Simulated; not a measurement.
## InSb: I on a Sb site, symmetric start

Start from a 24-atom supercell of InSb in the zinc blende structure (space group F-43m, No. 216; a = 6.635 Å) at its relaxed geometry.

Now apply this change: a neutral I on a Sb site, symmetric start, atoms relaxed at fixed cell.

The values are results of PBE, no spin-orbit coupling, earlier PAW set, not measurements. k-mesh 4×3×4 (Γ-centred); smearing 0.05 eV (Fermi–Dirac).

```tsv
quantity	base	changed	shift
pressure	0.0 GPa	1.4 GPa	+1.4 GPa
largest displacement of a host atom from its site in the perfect cell	–	0.43 Å	–
shift of the substituted atom off its lattice site	–	0.22 Å	–
```

In so small a cell the defect repeats every 9.4 to 11.5 Å: this is an ordered compound, not a dilute defect. The defect started on the lattice site and kept the symmetry of its cell, so it may sit on a saddle. That symmetry is only trigonal (P3m1), not tetrahedral as at a lone defect's site, so it lets the I atom shift along the threefold axis. The final runs are not spin-polarised. The defect cell is not spin-polarised.
